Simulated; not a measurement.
A (0001) superlattice of 6 layers of ZnS and 6 of CdS (both in the wurtzite type), in-plane lattice that of CdS strained by +3 %; the cell holds Zn6S12Cd6 (ZnS held in this type, which need not be the stable form). The layers are 17.7 Å (ZnS) and 20.0 Å (CdS) thick, and the averaged potential energy of an electron has a slope of -2.3 MV/cm × e in ZnS.

Computed with PBE (plane waves to 420 eV, PAW). Scalar-relativistic, without spin–orbit coupling. Its k-point mesh 6×6×1, Fermi–Dirac width 0.01 eV.

What slope does periodicity ask of CdS, and what drop builds up across ZnS?

The potential must return over a period, so the slope in CdS is −(-2.3) × 17.7 / 20.0 = +2.0 MV/cm × e if the steps at the two interfaces cancel; the supercell shows +2.2. The drop across ZnS is about 0.4 eV.
